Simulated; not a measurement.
1T (CdI2-type) VBr₂ was calculated with r²SCAN-D4 (PAW).

Run with plane-wave cutoff 560 eV, 12×12×6 k mesh (along the axes of the cell as run), Fermi–Dirac smearing 0.01 eV, ferromagnetic order (3 μB per formula unit), scalar-relativistic PAW data made under PBE.

Cell (relaxed at this level):

VBr₂ has the trigonal space group P-3m1 (No. 164), the CdI2 type structure, Pearson symbol hP3. Cell: a = b = 3.809 Å, c = 6.218 Å, α = β = 90.00°, γ = 120.00°. V on 1a is coordinated by 6 Br at 2.641 Å (octahedral). Br on 2d has 3 V at 2.641 Å (trigonal pyramidal). (Neighbours: up to the widest gap in distance over summed covalent radii, below 1.35, at either atom; cation-cation and far metal-metal contacts left out.)

Q: Predict the bulk modulus, band gap and Γ–Γ gap.

A: 
* **bulk modulus**: 17.2 GPa
* **band gap**: 2.15 eV (direct)
* **Γ–Γ gap**: 2.86 eV

Note: the ferromagnetic order was assumed, not searched for or taken from measurement (real VBr₂ orders antiferromagnetically at low temperature); the relaxation could not lower the start's symmetry, so the cell can be a saddle point above a distorted one; the bulk modulus comes from volumes at which shape and atoms were relaxed.

Spin–orbit coupling is not included.

Cost on a shared machine: about 19 core-minutes (a rough figure).
